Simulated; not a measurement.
# Effect of uniaxial strain ε_xx = −2.38 % on MnAlGe

Base system: MnAlGe (space group P4/nmm, No. 129; a = 3.850 Å, c = 5.821 Å; ferromagnetic). Axes: x, y, z lie along a, b, c of the conventional cell.

One thing is altered: uniaxial strain ε_xx = −2.38 %, all other strain components held at zero, atoms relaxed at fixed cell.

All numbers come from plane-wave PAW DFT at the PBEsol level (unnamed code 420 eV), without spin-orbit coupling. Settings: 12×12×8 k-points, 0.05 eV Fermi–Dirac smearing.

```json
[
 {"quantity": "volume per atom", "base": "14.38 Å³", "changed": "14.04 Å³", "shift": "-0.34 Å³"},
 {"quantity": "space group", "base": "P4/nmm (No. 129)", "changed": "Pmmn (No. 59)", "shift": "–"},
 {"quantity": "shortest interatomic distance", "base": "2.498 Å", "changed": "2.470 Å", "shift": "-0.028 Å"},
 {"quantity": "energy relative to the base (free energy F)", "base": "0 meV/atom", "changed": "+5.1 meV/atom", "shift": "+5.1 meV/atom"},
 {"quantity": "band gap", "base": "zero", "changed": "zero", "shift": "–"},
 {"quantity": "magnetic state", "base": "ferromagnetic", "changed": "ferromagnetic", "shift": "–"},
 {"quantity": "largest site moment", "base": "1.73 μB", "changed": "1.73 μB", "shift": "0.00 μB"},
 {"quantity": "stress (xx, yy, zz, yz, xz, xy; compression positive) (rough)", "base": "–", "changed": "(4.9, 3.1, 2.1, 0.0, 0.0, 0.0) GPa", "shift": "–"}
]
```

Final structure:

```
MnAlGe
1.0
    3.75791     0.00000     0.00000
    0.00000     3.84953     0.00000
    0.00000     0.00000     5.82148
Mn Al Ge
2 2 2
Direct
  0.50000   0.50000   0.99912
  0.00000   0.00000   0.00088
  0.00000   0.50000   0.70496
  0.50000   0.00000   0.29504
  0.50000   0.00000   0.72535
  0.00000   0.50000   0.27465
```

The magnetic state is the one reached from the starting moments; the real material's order can differ, and small cells can't hold many antiferromagnetic ones. Without a gap, meshes like the base's 12×12×8 leave anisotropic stresses uncertain by several tenths of a GPa, and small strain energies with them. Stability against distortions was not tested.
